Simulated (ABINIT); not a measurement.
Worked example: relaxation of cell and atoms of Li3Ag (I4/mmm, 4 atoms in the cell) in ABINIT.

Method: PBEsol, norm-conserving pseudopotentials (PseudoDojo nc-sr-04 PBEsol standard) (plane waves; ABINIT).

The input file:

```
# Li3Ag, PseudoDojo nc-sr-04 PBEsol standard
pp_dirpath "./"
pseudos "Li.upf, Ag.upf"
acell 3*1.0 Angstrom
rprim
        -2.1027980000    2.1027980000    3.6575790000
         2.1027980000   -2.1027980000    3.6575790000
         2.1027980000    2.1027980000   -3.6575790000
natom 4
ntypat 2
znucl 3 47
typat 1 1 1 2
xcart
         2.1027980000    0.0000000000    1.8287895000
        -0.0000000000    2.1027980000    1.8287895000
        -0.0000000000    0.0000000000    3.6575790000
         0.0000000000    0.0000000000    0.0000000000
      Angstrom
ecut 58 Ry
occopt 7
tsmear 0.1 eV
nband 19
kptopt 1
ngkpt 4 4 4
nshiftk 1
shiftk 0 0 0
nstep 50
tolvrs 1.0e-10
ionmov 2
ntime 40
tolmxf 1.0e-04
optcell 2
dilatmx 1.08
ecutsm 0.5
prtwf 0
prtden 0
prtvol 1
enunit 2
```

Output, abridged:

```
 -4.17816517190418E+01  3.55271367880050E-15  2.66516322243610E+01
  3.55271367880050E-15 -4.17816517190418E+01  2.66516322243610E+01
  4.36546532054036E-25  4.36546532054036E-25  5.33032644487220E+01
  7.64054881591934E-25  8.42879694315497E-25  2.04087980996512E-25
 Reduced coordinates (xred)
  2.50000000000000E-01  7.50000000000000E-01  5.00000000000000E-01
   [... lines left out ...]
  5.00000000000000E-01  5.00000000000000E-01 -1.04482832557594E-26
 -8.17231645467295E-27 -7.22902185668032E-27 -1.92301466049400E-26
 Scale of Primitive Cell (acell) [bohr]
  7.95779544951553E+01  7.95779544951553E+01  7.95779544951553E+01
 Real space primitive translations (rprimd) [bohr]
  4.17816517190418E+01 -4.17816517190418E+01  5.33032644487221E+01
 -4.17816517190418E+01  4.17816517190418E+01  5.33032644487221E+01
 -4.17816517190418E+01 -4.17816517190418E+01 -5.33032644487221E+01
 Unitary Cell Volume (ucvol) [Bohr^3]=  3.72207403899535E+05
 Angles (23,13,12)= [degrees]
  1.16658055961519E+02  1.16658055961519E+02  9.58929561679859E+01
 Lengths [Bohr]
  7.95779544951553E+01  7.95779544951553E+01  7.95779544951553E+01

---SELF-CONSISTENT-FIELD CONVERGENCE--------------------------------------------

 getcut: wavevector=  0.0000  0.0000  0.0000  ngfft=  48  48  48
         ecut(hartree)=     29.000   => boxcut(ratio)=   0.24887

--- !ERROR
src_file: m_kg.F90
src_line: 169
mpi_rank: 0
message: |
    Choice of acell, ngfft, and ecut
    ===> basis sphere extends BEYOND fft box !
    Recall that boxcut=Gcut(box)/Gcut(sphere)  must be > 1.
    Action: try larger ngfft or smaller ecut.
    Note that ecut=effcut/boxcut**2 and effcut=    1.796101
    This situation might happen when optimizing the cell parameters.
    Your starting geometry might be crazy.
    See https://wiki.abinit.org/doku.php?id=howto:troubleshooting#incorrect_initial_geometry .
...

 abinit_abort: decision taken to exit. Check above messages for more info
Abort(13) on node 0 (rank 0 in comm 0): application called MPI_Abort(MPI_COMM_WORLD, 13) - process 0

--- !ERROR
src_file: m_kg.F90
src_line: 169
mpi_rank: 0
message: |
    Choice of acell, ngfft, and ecut
    ===> basis sphere extends BEYOND fft box !
    Recall that boxcut=Gcut(box)/Gcut(sphere)  must be > 1.
    Action: try larger ngfft or smaller ecut.
    Note that ecut=effcut/boxcut**2 and effcut=    1.796101
    This situation might happen when optimizing the cell parameters.
    Your starting geometry might be crazy.
    See https://wiki.abinit.org/doku.php?id=howto:troubleshooting#incorrect_initial_geometry .
...
```

The program stopped with an error. 

The starting cell comes from a database of computed structures (which also holds hypothetical and non-ambient phases and stackings), without a prior relaxation at this level. Its lattice was rescaled by up to half a per cent.

Cost on one core of a shared machine: roughly 10 min.
